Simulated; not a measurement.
# A computed series for Ti: element substitutions

Start from Ti in the hcp (Mg type) structure (space group P6_3/mmc, No. 194; a = 2.9363 Å, c = 4.6372 Å).

Each row replaces one element on all its sites; cell and atoms are relaxed.

Method: r2SCAN (PAW; 500 eV plane waves; without spin-orbit coupling), earlier PAW set.

```
variant  c/a ratio  lattice parameter a
-------  ---------  -------------------
base         1.579             293.6 pm
Ti → Tl      1.591             352.1 pm
Ti → Mn      1.623             245.8 pm
Ti → Si      1.714             264.4 pm
```

No phonon test of stability was made. For Mn and Si in this form, whether it has been made was not checked. Seeded moments were not kept for Ti → Mn. The final runs are not spin-polarised. This is not the structure that Mn has at room temperature and ambient pressure. This is not the structure that Si has at room temperature and ambient pressure.
